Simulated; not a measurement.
# ZrO2: carrier doping

The reference is ZrO$_{2}$ in the fluorite structure (space group Fm-3m, No. 225; a = 5.116 Å).

Carriers are added at fixed cell with a uniform background, without spin polarisation (whether the holes would turn magnetic was not tested); the Fermi–Dirac width is that of 300 K.

The values are results of PBE (PAW, spin-orbit coupling left out), earlier PAW set, not measurements.

Notes on the quantities. Fermi level from band edge: Fermi level relative to the doped band's edge (positive inside the band; to 0.05 eV).

| hole density (10^21 cm⁻³) | Fermi level from band edge (eV) |
|---|---|
| 3 | 0.25 |
| 5 | 0.30 |
| 7 | ? |
| 20 | 0.55 |

Task: Fit E_F = C n^s, fitted as a line in log–log form (a parabolic band gives s = 2/3) to the rows shown and predict the withheld row.

Result: Least squares on the printed values gives C = 0.16 eV, s = 0.42 (largest residual 0.01 eV); this predicts 0.35 eV, and the run gives 0.40 eV, higher by one step of the table's rounding.

Carriers are added with a uniform compensating background; total energy and stress of such cells depend on the potential's zero and are not compared; many-body gap narrowing is missing at this level. Whether these cells are dynamically stable was not tested. This is not the structure that ZrO2 has at room temperature and ambient pressure.
